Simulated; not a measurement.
Cell and atoms of amorphous Si24O49Na2:

```
CELL_PARAMETERS angstrom
     10.18461     0.00522     0.22062
      0.00522    10.03472    -0.15136
      0.22062    -0.15136    11.05930
ATOMIC_POSITIONS crystal
  Si 0.83685 0.65628 0.73008
  Si 0.36544 0.85003 0.89909
  Si 0.56254 0.20634 0.73412
  Si 0.21067 0.71622 0.34643
  Si 0.05366 0.08471 0.69464
  Si 0.80872 0.10319 0.88421
  Si 0.25982 0.47966 0.49071
  Si 0.76022 0.28690 0.35331
  Si 0.61656 0.79307 0.19582
  Si 0.28755 0.14587 0.86932
  Si 0.56994 0.07240 0.48092
  Si 0.76537 0.84807 0.39851
  Si 0.07216 0.55200 0.87989
  Si 0.15645 0.36339 0.06341
  Si 0.67029 0.83431 0.92900
  Si 0.31556 0.63147 0.71929
  Si 0.03728 0.27443 0.48016
  Si 0.91997 0.22026 0.12827
  Si 0.38141 0.95791 0.30305
  Si 0.16172 0.15323 0.24180
  Si 0.58107 0.50538 0.64230
  Si 0.65055 0.58035 0.38126
  Si 0.99752 0.83782 0.53628
  Si 0.20538 0.66419 0.07120
  O  0.31398 0.78678 0.77182
  O  0.22924 0.24596 0.97250
  O  0.86751 0.19481 0.99295
  O  0.25616 0.56359 0.35931
  O  0.65981 0.19291 0.42751
  O  0.26591 0.02862 0.23079
  O  0.07984 0.94783 0.61142
  O  0.69120 0.17254 0.81390
  O  0.21491 0.55077 0.80802
  O  0.75886 0.74979 0.83111
  O  0.57848 0.65967 0.27320
  O  0.46713 0.57843 0.72801
  O  0.43055 0.20082 0.82070
  O  0.79254 0.21363 0.22225
  O  0.93030 0.05792 0.79094
  O  0.32600 0.75302 0.01346
  O  0.26129 0.61585 0.58456
  O  0.75345 0.97094 0.95531
  O  0.72956 0.55920 0.67096
  O  0.71137 0.43944 0.32685
  O  0.22062 0.28880 0.18895
  O  0.43737 0.06048 0.40458
  O  0.56319 0.55219 0.50224
  O  0.99944 0.35904 0.14721
  O  0.08210 0.74501 0.43746
  O  0.77053 0.68506 0.41695
  O  0.65731 0.75399 0.05602
  O  0.10233 0.42205 0.49150
  O  0.89342 0.31166 0.42668
  O  0.49935 0.90362 0.20726
  O  0.02872 0.10214 0.16335
  O  0.06126 0.41401 0.94614
  O  0.30337 0.99687 0.92629
  O  0.89753 0.91574 0.44770
  O  0.32214 0.82713 0.37013
  O  0.64014 0.92385 0.46346
  O  0.18759 0.12496 0.75854
  O  0.75436 0.85925 0.24981
  O  0.36167 0.36970 0.51386
  O  0.54781 0.09388 0.62555
  O  0.01115 0.20481 0.60884
  O  0.23841 0.50806 0.08432
  O  0.52495 0.86461 0.88464
  O  0.58905 0.34910 0.67354
  O  0.94900 0.57309 0.79478
  O  0.91165 0.74749 0.62913
  O  0.07626 0.67940 0.98484
  O  0.11240 0.17054 0.38453
  O  0.15561 0.72881 0.20596
  Na 0.99065 0.51110 0.32470
  Na 0.96333 0.87860 0.11403
```

Methods: PBE, scalar-relativistic without spin-orbit coupling; r2SCAN, scalar-relativistic without spin-orbit coupling; HSE06, scalar-relativistic without spin-orbit coupling. Neutral PBE cell, which sets geometry, pressure and energy: sampling: a 2×2×2 Γ-centred mesh; Fermi-Dirac width 0.02 eV; no spin polarisation. Exact exchange is cut at the faces of this 10 Å cell, which leaves hybrid gaps a finite-size error.

The cell was made by melting and quenching with the CHGNet potential and then relaxed with DFT. O atoms were pushed apart during the dynamics, to hinder bonds among them. The hot cell started wider than the set density and was brought back towards it in steps. It is the lowest in DFT energy of 2 quenches. It is a model cell: composition and starting density were chosen by hand, and all elements were melted together. No dispersion term was used. The simulated quench is rapid and tends to freeze in more defects than a deposited or slowly cooled glass has. Values belong to this one cell and scatter from quench to quench. The volume was held where the preparation left it and the shape relaxed. Cycles of charging lowered its energy after that relaxation.

Problem. Give the pressure and the spacing of the highest filled and lowest empty levels.

Solution. 
| Item | Value |
|---|---|
| Pressure on a 2×2×2 Γ-centred mesh | -0.36 GPa |
| Largest force and stress component on that mesh (the relaxation ran on the zone centre alone) | 0.03 eV/Å and 0.6 GPa |
| Level gap on a 2×2×2 Γ-centred mesh (PBE) | 2.99 eV |
| Level gap at the zone centre (PBE) | 2.98 eV |
| Level gap at the zone centre (r2SCAN) | 3.55 eV |
| Level gap at the zone centre (HSE06) | 4.58 eV |
| Distance between the nearest levels spread over more than a fifth of the atoms or a third of the atoms of their main element (six at least) (PBE, zone centre) | 5.42 eV |

Problem. At PBE and the zone centre, how localised are the states just below and above the Fermi level (participation number: the atoms over which a state spreads)?

Solution. The highest filled state is spread over 1.5 atoms' worth, largest on O63, with weights by element (charge in smoothed Voronoi cells) O 0.93, Si 0.07, Na 0.00. The lowest empty state is spread over 46.5 atoms' worth, largest on Na75, with weights by element (charge in smoothed Voronoi cells) O 0.68, Si 0.20, Na 0.13.

At PBE the levels at the filled edge of the gap are localised (band-tail or defect states), and the nearest spread-out levels lie 5.4 eV apart at the zone centre.

Cut-offs for bonds: Si-Si 2.60 Å, Si-O 1.96 Å, Si-Na 3.05 Å, O-O 1.58 Å, O-Na 2.78 Å, Na-Na 3.65 Å. Two cations that share two anions don't count as bonded, nor two that share one unless they lie closer than Si-Si 2.38 Å, Si-Na 2.96 Å, Na-Na 3.55 Å.

Added carriers, by PBE, scalar-relativistic without spin-orbit coupling run with an electronic-structure code on the zone centre alone. Charged cells keep the cell fixed and stand in a uniform background, with no image correction, at a width of 0.01 eV; where the count is odd the moment is locked at 1 μB, unless the neutral cell bore moments. Each starts from the undistorted neutral geometry alone. PBE's self-interaction favours spread-out carriers, so it can miss traps that a hybrid finds.

Problem. What happens at PBE when the cell takes an extra electron and the atoms relax?

Solution. Relaxation lowers the charged cell by 0.04 eV. The largest moves are Na75 0.13 Å, Na74 0.12 Å, O73 0.05 Å, O63 0.04 Å. The level that holds the added charge spreads over 37.6 atoms' worth, most on Na75 (weight 0.09): a carrier spread over the cell. No bond crosses its cut-off with a change of over 0.15 Å (metal-metal contacts aside). Made neutral again at that geometry, the cell lies +0.06 eV from the neutral start.

Problem. What happens at PBE when the cell takes a hole and the atoms relax?

Solution. Relaxation lowers the charged cell by 0.45 eV. The largest moves are O63 0.44 Å, O52 0.27 Å, Si7 0.19 Å, O41 0.17 Å. The level that was emptied spreads over 1.8 atoms' worth, most on O63 (weight 0.73): a localised (trapped) carrier, which neighbours of that atom can share. No bond crosses its cut-off with a change of over 0.15 Å (metal-metal contacts aside). Made neutral again at that geometry, the cell lies +0.95 eV from the neutral start.

Ahead of the cycles of charging, a PBE run started with 1 μB on atoms that lack a bond or may hold spare charge lost its moments; other starts weren't tried.
